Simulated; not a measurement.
**YN: response to strain**

Consider YN in the rock salt structure (space group Fm-3m, No. 225).

```
YN
1.0
    0.00000     2.40990     2.40990
    2.40990     0.00000     2.40990
    2.40990     2.40990     0.00000
Y N
1 1
Direct
  0.00000   0.00000   0.00000
  0.50000   0.50000   0.50000
```

Cartesian axes are those of the cell as printed.

Strains are applied to the cell and any free atomic positions relax.

Computed with LDA/PAW, no spin-orbit coupling.

Candidates:
(a) uniaxial strain ε_zz = −0.50 %
(b) uniaxial strain ε_zz = −1.00 %
(c) uniaxial strain ε_zz = +2.50 %
(d) uniaxial strain ε_zz = +2.00 %

Notes on the quantities. energy relative to the base: free energy F.

Task: Order them by energy relative to the base, highest first.

Result: (c) uniaxial strain ε_zz = +2.50 % (+9.3 meV/atom), (d) uniaxial strain ε_zz = +2.00 % (+6.1 meV/atom), (b) uniaxial strain ε_zz = −1.00 % (+1.7 meV/atom), (a) uniaxial strain ε_zz = −0.50 % (+0.4 meV/atom)

A case with no gap was solved on a k-mesh chosen for an insulator, which is coarse for it. No phonon test of stability was made. All final runs are without spin polarisation.
